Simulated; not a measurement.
## What uniaxial strain ε_zz = +0.55 % does to Au

Start from Au in the fcc (Cu type) structure (space group Fm-3m, No. 225; a = 4.158 Å; relaxed with 0.1 eV smearing). Axes: x, y, z lie along the cube axes.

The change: the cell is stretched by 0.55 % along z with no lateral relaxation; the atoms relax in the strained cell.

Calculations: PBE/PAW, no SOC, earlier PAW set. Γ-centred 27×27×27 mesh, Fermi–Dirac width 0.1 eV.

* **Volume per atom**: 18.07 Å³ (base 17.97 Å³)
* **Shortest interatomic distance**: 2.940 Å (base 2.940 Å)
* **Energy relative to the base (free energy F)**: +0.3 meV/atom
* **Band gap**: zero (base zero)
* **Stress (xx, yy, zz, yz, xz, xy; compression positive)**: (-0.7, -0.7, -0.8, 0.0, 0.0, 0.0) GPa

Final structure:

```xyz
1
Lattice="0.0000 2.0790 2.0904 2.0790 0.0000 2.0904 2.0790 2.0790 0.0000" Properties=species:S:1:pos:R:3 pbc="T T T"
Au     0.0000     0.0000     0.0000
```

Whether these cells are dynamically stable was not tested.
